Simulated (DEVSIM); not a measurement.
Device: illuminated In0.49Ga0.51P n-on-p cell, one wavelength, with a back-surface field, at 350 K.

```
layer (left to right)       material  thickness (μm)  Nd (cm⁻³)  Na (cm⁻³)   τn (s)   τp (s)  absorption coefficient (cm⁻¹)
---------------------  -------------  --------------  ---------  ---------  -------  -------  -----------------------------
1                      In0.49Ga0.51P           0.600     5.1e17          -  1.8e-11  2.6e-10                          20000
2                      In0.49Ga0.51P            1.60          -     3.5e16  3.4e-10  3.4e-10                          20000
3                      In0.49Ga0.51P           0.510          -     4.2e18  3.4e-10  3.4e-10                          20000
```

Left contact: ohmic, minority hole recombination velocity 10 cm/s. Right contact: ohmic, minority electron recombination velocity 7e5 cm/s. Voltage is applied to the left contact. Recombination: SRH at mid-gap, radiative, Auger. Light enters at the left, 2.8e18 photons cm⁻² s⁻¹, one pass, no reflection. Mobility is constant in doping. Where it depends on doping, it is μmin + (μ − μmin)/(1 + (N/Nref)^α).

Constants are typed, rounded textbook-type inputs, not results; the design itself was drawn at random and stands for no fabricated device. Values at 300 K; Nc and Nv go as T^1.5, mobilities as T to minus their exponent, the gap by Varshni's rule with the affinity fixed. The table also holds parameters that only a changed run uses.

| parameter | In0.49Ga0.51P |
|---|---|
| gap (eV) | 1.89 |
| affinity (eV) | 4 |
| permittivity | 11.8 |
| Nc (cm⁻³) | 9e17 |
| Nv (cm⁻³) | 1.3e19 |
| μn (cm²/Vs) | 1500 |
| μp (cm²/Vs) | 80 |
| μn,min | 400 |
| μp,min | 15 |
| Nref,n | 2e16 |
| Nref,p | 1.5e17 |
| αn | 0.7 |
| αp | 0.8 |
| T exponent of μn | 1.66 |
| T exponent of μp | 2 |
| B (cm³/s) | 1e-10 |
| Cn (cm⁶/s) | 3e-30 |
| Cp (cm⁶/s) | 3e-30 |
| Varshni α (eV/K) | 0.0005 |
| Varshni β (K) | 250 |

Model (solved in DEVSIM): 1D drift-diffusion, Boltzmann statistics, complete ionisation; no tunnelling, impact ionisation, image-force lowering or self-heating.

Base results: open-circuit voltage (V) 1.271; share of generated pairs collected at short circuit 0.466; largest power (mW/cm²) 213; dark forward voltage at 100 A/cm² (V) 1.515.

Task: What follows from this one change: recombination velocity at the left contact 10 → 10000 cm/s?

Result: open-circuit voltage little changed (1.271 V); share of generated pairs collected at short circuit 0.466 → 0.462; largest power little changed (211 mW/cm²); dark forward voltage at 100 A/cm² little changed (1.515 V).

Task: What follows from this one change: doping Na of layer 3 4.2e+18 → 1.3e+17 cm^-3?

Result: open-circuit voltage little changed (1.270 V); share of generated pairs collected at short circuit 0.466 → 0.460; largest power 213 → 209 mW/cm²; dark forward voltage at 100 A/cm² little changed (1.514 V).

Task: What follows from this one change: thickness of layer 1 0.6 → 0.12 μm?

Result: open-circuit voltage 1.271 → 1.297 V; share of generated pairs collected at short circuit 0.466 → 0.871; largest power 213 → 405 mW/cm²; dark forward voltage at 100 A/cm² little changed (1.516 V).
